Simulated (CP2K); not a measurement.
CP2K run on KVF₃ (P4mm, 5 atoms in the cell): self-consistent single point.

Method of the run: LDA (Pade form), GPW, SZV-MOLOPT-SR-GTH basis, GTH-PADE potentials (GTH_POTENTIALS) (CP2K).

The change in words: lattice scaled by 0.98; ADDED_MOS: 8 → 4; K/BASIS_SET: DZVP-MOLOPT-SR-GTH-q9 → SZV-MOLOPT-SR-GTH-q9; V/BASIS_SET: DZVP-MOLOPT-SR-GTH-q13 → SZV-MOLOPT-SR-GTH-q13; F/BASIS_SET: DZVP-MOLOPT-SR-GTH-q7 → SZV-MOLOPT-SR-GTH-q7. Reference geometry:
```xyz
5
Lattice="4.1500 0.0000 0.0000 0.0000 4.1500 0.0000 0.0000 0.0000 4.1500" Properties=species:S:1:pos:R:3 pbc="T T T"
K      0.0000     0.0000     0.0500
V      2.0750     2.0750     2.0750
F      0.0000     2.0750     2.0750
F      2.0750     0.0000     2.0750
F      2.0750     2.0750     0.0000
```
Moments meant for the start (each program seeds them in its own way; μB, in the order of the atoms K V F F F): 0.0 2.0 0.0 0.0 0.0.

Reference input (self-consistent single point, DFT LDA (Pade form), GPW, DZVP-MOLOPT-SR-GTH basis, GTH-PADE potentials (GTH_POTENTIALS)): UKS = T; CUTOFF = 600 Ry; REL_CUTOFF = 60 Ry; SMEAR/METHOD = FERMI_DIRAC; ELECTRONIC_TEMPERATURE = 116.05 K; KPOINTS/SCHEME = MONKHORST-PACK 2 2 2; GAMMA_CENTERED = T; XC_FUNCTIONAL = PADE; K/BASIS_SET = DZVP-MOLOPT-SR-GTH-q9; K/POTENTIAL = GTH-PADE-q9; V/BASIS_SET = DZVP-MOLOPT-SR-GTH-q13; V/POTENTIAL = GTH-PADE-q13. This run's input differs from it in these lines:

```diff
@@ -26,3 +26,3 @@
       MAX_SCF 100
-      ADDED_MOS 8 8
+      ADDED_MOS 4 4
       &DIAGONALIZATION
@@ -65,3 +65,3 @@
     &CELL
-      ABC 4.15000700 4.15000700 4.15000700
+      ABC 4.06700700 4.06700700 4.06700700
       ALPHA_BETA_GAMMA 90.00000000 90.00000000 90.00000000
@@ -70,10 +70,10 @@
     &COORD
-      K        0.00000000     0.00000000     0.04999928
-      V        2.07500350     2.07500350     2.07500350
-      F        0.00000000     2.07500350     2.07500350
-      F        2.07500350     0.00000000     2.07500350
-      F        2.07500350     2.07500350     0.00000000
+      K        0.00000000     0.00000000     0.04899930
+      V        2.03350350     2.03350350     2.03350350
+      F        0.00000000     2.03350350     2.03350350
+      F        2.03350350     0.00000000     2.03350350
+      F        2.03350350     2.03350350     0.00000000
     &END COORD
     &KIND K
-      BASIS_SET DZVP-MOLOPT-SR-GTH-q9
+      BASIS_SET SZV-MOLOPT-SR-GTH-q9
       POTENTIAL GTH-PADE-q9
@@ -81,3 +81,3 @@
     &KIND V
-      BASIS_SET DZVP-MOLOPT-SR-GTH-q13
+      BASIS_SET SZV-MOLOPT-SR-GTH-q13
       POTENTIAL GTH-PADE-q13
@@ -86,3 +86,3 @@
     &KIND F
-      BASIS_SET DZVP-MOLOPT-SR-GTH-q7
+      BASIS_SET SZV-MOLOPT-SR-GTH-q7
       POTENTIAL GTH-PADE-q7
```

The program printed (abridged):

```
 SCF WAVEFUNCTION OPTIMIZATION

  Step     Update method      Time    Convergence         Total energy    Change
     1 NoMix/Diag. 0.30E+00      -     1.06102040      -172.9295962110 -1.73E+02
     2 Broy./Diag. 0.30E+00      -     0.04674849      -167.8408653459  5.09E+00
     3 Broy./Diag. 0.30E+00      -     0.10173650      -171.0260578380 -3.19E+00
     4 Broy./Diag. 0.30E+00      -     0.04822627      -172.4193313058 -1.39E+00
     5 Broy./Diag. 0.30E+00      -     0.04397608      -172.6236320406 -2.04E-01
     6 Broy./Diag. 0.30E+00      -     0.04182809      -172.5079759188  1.16E-01
   [... 90 lines left out ...]
    97 Broy./Diag. 0.30E+00      -     0.00000544      -172.4691536851  2.49E-04
    98 Broy./Diag. 0.30E+00      -     0.00002756      -172.4691157130  3.80E-05
    99 Broy./Diag. 0.30E+00      -     0.00001886      -172.4688932910  2.22E-04
   100 Broy./Diag. 0.30E+00      -     0.00000459      -172.4687287239  1.65E-04
  Leaving inner SCF loop after reaching   100 steps.

  Overlap energy of the core charge distribution:               0.00000000000000
  Self energy of the core charge distribution:               -374.01810351419772
  Core Hamiltonian energy:                                    104.51922110112925
  Hartree energy:                                             124.17200906857282
   [... lines left out ...]
  Fermi energy:                                                 0.35090150713871
  Total energy:                                              -172.46872872389193
   [... lines left out ...]
 *  /   \                                                                      *
 * [ABORT]                                                                     *
 *  \___/     SCF run NOT converged. To continue the calculation regardless,   *
 *    |             please set the keyword IGNORE_CONVERGENCE_FAILURE.         *
 *  O/|                                                                        *
 * /| |                                                                        *
 * / \                                                            qs_scf.F:702 *
 *******************************************************************************

 ===== Routine Calling Stack =====

            4 scf_env_do_scf
            3 qs_energies
            2 qs_forces
            1 CP2K
Abort(1) on node 0 (rank 0 in comm 0): application called MPI_Abort(MPI_COMM_WORLD, 1) - process 0
```

The run ended unconverged after 100 iterations. 

The starting cell comes from a database of computed structures (which also holds hypothetical and non-ambient phases and stackings), without a prior relaxation at this level. Its lattice was rescaled by up to half a per cent. One atom was moved a little off its site on purpose. For this run, on top of that: lattice scaled by 0.98. Values carry the incompleteness of an atom-centred basis.

Cost on one core of a shared machine: roughly 50 s.
